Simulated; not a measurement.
# Al2O3: response to strain

Start from Al₂O₃ in the corundum structure (space group R-3c, No. 167; a = 4.729 Å, c = 12.892 Å (hexagonal axes)). Axes: x lies along a and z along c of the hexagonal cell.

Strains are applied to the cell and any free atomic positions relax.

All numbers come from plane-wave PAW DFT at the LDA level (unnamed code 420 eV), no spin-orbit coupling.

Notes on the quantities. energy relative to the base: free energy F; pressure: mean of the normal stresses, compression positive.

```
case                         energy relative to the base   pressure  band gap  shortest interatomic distance
---------------------------  ---------------------------  ---------  --------  -----------------------------
base                                          0 meV/atom  -0.01 GPa   6.43 eV                        1.844 Å
tensor shear ε_xz = +0.80 %                +1.0 meV/atom   0.06 GPa   6.43 eV                        1.837 Å
tensor shear ε_xz = +1.20 %                +2.3 meV/atom   0.14 GPa       ___                        1.833 Å
tensor shear ε_xz = +0.40 %                +0.3 meV/atom   0.01 GPa   6.43 eV                        1.841 Å
tensor shear ε_xz = +1.60 %                +4.1 meV/atom   0.25 GPa       ___                        1.829 Å
tensor shear ε_xz = +2.00 %                +6.3 meV/atom   0.40 GPa   6.40 eV                        1.825 Å
```

Task: Some entries are withheld; estimate them.

Result: 
- tensor shear ε_xz = +1.20 %, band gap: 6.42 eV
- tensor shear ε_xz = +1.60 %, band gap: 6.41 eV

Stability against distortions was not tested.
